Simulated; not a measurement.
Start of a relaxation of rock-salt TaN (1 1 0) on silicon (1 1 0) (film strained to the substrate, faces as cut), prepared with a machine-learned potential:

```xyz
68
Lattice="7.7357 0.0000 0.0679 0.0000 5.4700 0.0260 2.1649 -1.6991 25.4743" Properties=species:S:1:pos:R:3 pbc="T T T"
Si     4.9562     2.7901     2.8992
Si     1.0699     2.7776     3.0280
Si     6.8781     1.4052     2.9799
Si     3.0196     1.4695     3.0467
Si     6.9565    -0.1390     1.2080
Si     3.1716     0.2251     1.0876
Si     1.2815     4.2417     1.2234
Si     4.9184     4.1576     0.8535
Si     1.0000     2.7660     6.8531
Si     4.8730     2.7729     6.8627
Si     2.9398     1.4028     6.8617
Si     6.7992     1.4036     6.8892
Si     2.9812     0.0418     4.9305
Si     6.8354     0.0558     4.9377
Si     4.9117     4.1432     4.9125
Si     1.0347     4.1528     4.9414
Si     4.7904     2.7436    10.7468
Si     0.9111     2.7427    10.6972
Si     6.7140     1.3648    10.7767
Si     2.8542     1.3753    10.7204
Si     6.7608     0.0204     8.8212
Si     2.8988     0.0207     8.7814
Si     0.9605     4.1267     8.7827
Si     4.8322     4.1213     8.8136
Si     8.6046     2.5182    14.3705
Si     4.4565     2.7960    14.6205
Si     2.6947     1.0868    14.6820
Si     6.5495     1.5300    14.6476
Si     2.8008    -0.0420    12.6239
Si     6.6395     0.0330    12.7642
Si     4.7335     4.0992    12.6865
Si     0.8547     4.1037    12.6248
N      4.4768     1.0067    17.0488
N      7.0905    -0.7643    16.7949
N      1.9271     2.9749    16.9308
N      1.8803     0.1469    18.1138
N      4.4261     3.7598    18.2142
N      7.0866     1.8988    18.1707
N      1.8906     2.9703    19.8492
N      4.5315     1.1052    19.8391
N      7.0967    -0.6935    19.8586
N      6.9670     1.7829    21.2803
N      9.4392     0.0617    21.2847
N      4.3730     3.6263    21.2354
N      6.9367    -0.7354    22.9185
N      9.5866     2.8751    22.9339
N      4.4626     1.0007    22.8986
N      4.3586     3.7055    24.0124
N      6.9564     1.8257    24.5975
N      9.5575     0.1118    24.2899
Ta     3.1356     1.9713    18.2382
Ta     5.8216     0.0503    18.1876
Ta     8.2863     3.8092    18.2085
Ta     3.1846    -0.6922    16.5876
Ta     5.7764     2.9125    16.7796
Ta     8.3842     1.0681    16.5600
Ta     8.1821     3.6663    21.3998
Ta     3.0958     1.8207    21.2930
Ta     5.6072    -0.0151    21.2941
Ta     8.3931     1.1406    19.7633
Ta     3.2056    -0.6934    19.7524
Ta     5.8402     2.9198    19.7732
Ta     5.6331    -0.0135    24.4029
Ta     8.2594     3.8000    24.3561
Ta     3.0787     1.8653    24.2945
Ta     5.7890     2.7929    22.8840
Ta     8.2707     1.0671    23.0158
Ta     3.0507    -0.7521    22.7977
```

Computed with PBE (plane waves to 420 eV, PAW). No spin–orbit coupling; the runs are not spin-polarised. Its k-point mesh 4×5×1, Fermi–Dirac width 0.05 eV.

Held fixed: cell quantities a, b, gamma; free forces relaxed under 0.04 eV/Å.

Question: What does it relax into, and how much energy is released?

Answer: The energy falls by 3.030 eV, and the end has space group P1.

```xyz
68
Lattice="7.7317 -0.0001 0.2607 0.0010 5.4700 -0.0229 2.7984 -1.9265 25.5063" Properties=species:S:1:pos:R:3 pbc="T T T"
Si     5.2949     2.4979     2.9387
Si     1.4660     2.5038     2.9876
Si     7.2660     1.1159     3.0047
Si     3.3816     1.1687     3.1899
Si     7.2670    -0.5239     1.2511
Si     3.3966     0.1621     1.1203
Si     1.8481     3.7506     1.0475
Si     5.0727     3.9689     1.0230
Si     1.3079     2.5160     6.7956
Si     5.1881     2.5275     6.8754
Si     3.2532     1.1497     6.8733
Si     7.1068     1.1615     6.9919
Si     3.3236    -0.2851     5.0001
Si     7.1696    -0.1650     5.0291
Si     5.2901     3.8748     4.9081
Si     1.3395     3.8991     4.8773
Si     5.0625     2.5162    10.7397
Si     1.1595     2.5558    10.6663
Si     6.9840     1.1422    10.8835
Si     3.1026     1.2056    10.7051
Si     7.0490    -0.2072     8.9265
Si     3.1736    -0.1995     8.8096
Si     1.2435     3.8960     8.7155
Si     5.1163     3.9037     8.8146
Si     8.9318     2.3890    14.5606
Si     4.7472     2.7513    14.6950
Si     3.1283     0.9364    14.6721
Si     6.9295     1.2875    14.6941
Si     3.0690    -0.1628    12.6068
Si     6.8465    -0.2057    12.8590
Si     4.9502     3.8855    12.6511
Si     1.1369     3.9764    12.5793
N      4.8740     0.9651    16.8828
N      7.5056    -0.8332    17.0342
N      2.3673     2.9064    16.9254
N      2.2206     0.0546    18.1945
N      4.9350     3.6375    18.3285
N      7.5406     1.7727    18.4330
N      2.2680     2.9969    19.8283
N      4.8581     1.1679    19.8667
N      7.4449    -0.6637    20.0024
N      7.3563     1.7396    21.5049
N      9.9815    -0.1072    21.5790
N      4.8223     3.5797    21.3873
N      7.2984    -0.7654    23.0555
N      9.9044     2.9255    23.0935
N      4.8351     1.1239    22.9190
N      4.7279     3.6377    24.2664
N      7.4903     1.7648    24.7117
N      9.9480     0.1072    24.6831
Ta     3.4665     1.8755    18.2931
Ta     6.1628     0.0798    18.3339
Ta     8.6131     3.6617    18.4080
Ta     3.6963    -0.7101    16.8439
Ta     6.1466     2.6375    16.8954
Ta     8.6853     1.0714    16.7628
Ta     8.4880     3.6928    21.5384
Ta     3.3982     1.8698    21.3439
Ta     5.8929     0.0459    21.4080
Ta     8.8918     1.0324    20.0915
Ta     3.7194    -0.7900    19.8077
Ta     6.3268     2.8400    19.9300
Ta     5.9211    -0.0910    24.4884
Ta     8.7971     3.8816    24.5879
Ta     3.3995     1.8415    24.2907
Ta     6.3135     2.7479    23.1758
Ta     8.6783     0.9482    23.0959
Ta     3.6023    -0.7671    22.9590
```
